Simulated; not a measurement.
## Be2C: response to strain

Base system: Be$_{2}$C (space group Fm-3m, No. 225).

```
CELL_PARAMETERS angstrom
      0.00000     2.16425     2.16425
      2.16425     0.00000     2.16425
      2.16425     2.16425     0.00000
ATOMIC_POSITIONS crystal
  Be 0.25000 0.25000 0.25000
  Be 0.75000 0.75000 0.75000
  C  0.00000 0.00000 0.00000
```

Cartesian axes are those of the cell as printed.

Strains are applied to the cell and any free atomic positions relax.

Method: PBE, scalar-relativistic without spin-orbit coupling.

```
uniaxial strain ε_zz (%)  band gap (eV)
------------------------  -------------
-3                                 0.74
-2.5                               0.81
-2                                 0.88
-1.5                                  ?
-1                                 1.03
-0.5                               1.10
0                                  1.17
```

Question: Fit E_g = E₀ + Dε (ε in %) to the rows shown and predict the withheld row.

Answer: Least squares on the printed values gives E₀ = 1.17 eV, D = 144 meV per % of strain (largest residual 0.00 eV); this predicts 0.96 eV, and the run gives 0.95 eV, in agreement.

No phonon test of stability was made.
